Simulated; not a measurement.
Start of a relaxation of (Si,Ge) alloy cell Ge13Si4 (type-II clathrate frame start), prepared with a machine-learned potential:

```xyz
34
Lattice="-0.0019 7.6535 7.6607 7.6592 -0.0001 7.6589 7.6591 7.6516 0.0000" Properties=species:S:1:pos:R:3 pbc="T T T"
Ge    -0.0299    -0.0417    -0.0273
Si     3.8131     3.8290     3.8319
Ge     5.1905    10.0935    10.0586
Ge     9.0881     9.0509    13.9132
Ge    10.0877     5.2383    10.0909
Si    13.8702    13.8466    13.9385
Ge     5.1932     5.2554     5.2247
Ge     9.0454    13.8642     9.0684
Ge    10.0515    10.0994     5.2524
Ge    13.8653     9.0187     9.0948
Ge     7.5686    10.5981    10.5833
Ge     8.5537     3.7694     6.7942
Ge     7.7231     4.6707    10.6502
Ge     6.7532    11.4948     6.7295
Ge     7.5634     4.7154     4.7076
Ge     8.5578    11.4718     8.4763
Si     7.7276    10.5646     4.6987
Ge     6.7653     3.7288     8.5629
Ge    10.6471     7.6271    10.5540
Si     6.8188     8.5774     3.7541
Ge    10.6179     7.7281     4.7867
Ge     6.7676     6.7442    11.6245
Ge     4.7565     7.6589     4.6771
Ge     8.5438     8.5234    11.5499
Ge     4.6960     7.7269    10.6541
Ge     8.5253     6.8184     3.7897
Si    10.6347    10.5390     7.5651
Ge     3.7628     6.7833     8.5415
Si     4.7076    10.6562     7.7390
Si    11.6302     6.8066     6.8140
Ge     4.6738     4.6634     7.5978
Si    11.5640     8.5298     8.4690
Ge    10.6530     4.7633     7.7136
Ge     3.8209     8.5973     6.7844
```

All values below come from r2SCAN (plane waves to 500 eV, PAW). No spin–orbit coupling. Its k-point mesh 3×3×3, Fermi–Dirac width 0.01 eV.

Held fixed: nothing of the cell; free forces relaxed under 0.03 eV/Å.

### Question
What does it relax into, and how much energy is released?

### Answer
The energy falls by 0.407 eV, and the end has space group P1.

```xyz
34
Lattice="0.0048 7.5458 7.5463 7.5556 -0.0012 7.5523 7.5495 7.5457 0.0049" Properties=species:S:1:pos:R:3 pbc="T T T"
Ge    -0.0289    -0.0246    -0.0121
Si     3.7595     3.7687     3.7789
Ge     5.1342     9.9576     9.9242
Ge     8.9542     8.9340    13.7177
Ge     9.9628     5.1496     9.9532
Si    13.6930    13.6932    13.7316
Ge     5.1317     5.1515     5.1429
Ge     8.9396    13.6923     8.9375
Ge     9.9267     9.9513     5.1770
Ge    13.6900     8.9186     8.9644
Ge     7.4755    10.4473    10.4427
Ge     8.4404     3.7238     6.6860
Ge     7.6298     4.6100    10.4925
Ge     6.6650    11.3798     6.6528
Ge     7.4700     4.6507     4.6428
Ge     8.4489    11.3525     8.3908
Si     7.6161    10.4224     4.6463
Ge     6.6826     3.7000     8.4280
Ge    10.4848     7.5001    10.4147
Si     6.6989     8.4452     3.7095
Ge    10.4679     7.6063     4.6955
Ge     6.6829     6.6591    11.4398
Ge     4.6796     7.5115     4.6258
Ge     8.4311     8.4087    11.3898
Ge     4.6523     7.6155    10.4667
Ge     8.4036     6.7101     3.7187
Si    10.4699    10.4066     7.4778
Ge     3.7168     6.6754     8.4141
Si     4.6565    10.4676     7.6217
Si    11.4413     6.6949     6.7085
Ge     4.6178     4.6046     7.4755
Si    11.4026     8.4140     8.3803
Ge    10.5102     4.6606     7.6128
Ge     3.7409     8.4505     6.6881
```
